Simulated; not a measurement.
**Response to strain in InN**

Start from InN in the wurtzite structure (space group P6_3mc, No. 186; a = 3.537 Å, c = 5.714 Å). Axes: x lies along a and z along c of the hexagonal cell.

Strains are applied to the cell and any free atomic positions relax; under biaxial strain the out-of-plane vector relaxes too.

The values are results of Kohn–Sham DFT with the PBEsol functional, run with PAW and 420 eV plane waves, no SOC, not measurements.

Notes on the quantities. pressure: mean of the normal stresses, compression positive.

```csv
case,pressure,shortest interatomic distance
base,0.0 GPa,2.156 Å
"biaxial strain −4.37 %, plane normal [001], relaxed out of plane",…,2.117 Å
"biaxial strain −2.49 %, plane normal [001], relaxed out of plane",4.5 GPa,2.132 Å
isotropic strain +0.44 %,-1.7 GPa,2.166 Å
uniaxial strain ε_yy = −0.44 %,…,2.152 Å
uniaxial strain ε_yy = +1.41 %,-1.9 GPa,2.166 Å
```

**Question.** Complete the table.

**Answer.** 
- biaxial strain −4.37 %, plane normal [001], relaxed out of plane, pressure: 8.2 GPa
- uniaxial strain ε_yy = −0.44 %, pressure: 0.6 GPa

The mesh was chosen for an insulator and is coarse for the gapless case. Whether these cells are dynamically stable was not tested. All final runs are without spin polarisation.
